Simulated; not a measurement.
A calculation on ZnS (R3m, No. 160, 10 atoms in the cell; start COD 9013410; the formula has other measured phases) returned lattice constant a 3.783 Å, lattice parameter c 46.527 Å, cohesive energy 3.30 eV/atom.

**Question.** Which level of theory produced these numbers?
A) PBEsol
B) PBE
C) LDA
D) r²SCAN

**Answer.** A, PBEsol

The others give: r²SCAN 3.808 Å, 46.817 Å, 3.19 eV/atom; LDA 3.739 Å, 46.028 Å, 3.71 eV/atom; PBE 3.846 Å, 47.260 Å, 2.90 eV/atom.

Unless a cell is named, each level is at its own relaxed cell (LDA 18.58, PBE 20.18, PBEsol 19.22, r²SCAN 19.60 Å³/atom).

Caveats: the relaxation could not lower the start's symmetry, so the cell can be a saddle point above a distorted one (r²SCAN, LDA, PBE, PBEsol). The program's density-functional and Hartree–Fock values are scalar-relativistic unless marked +SOC, with PAW data made under PBE.
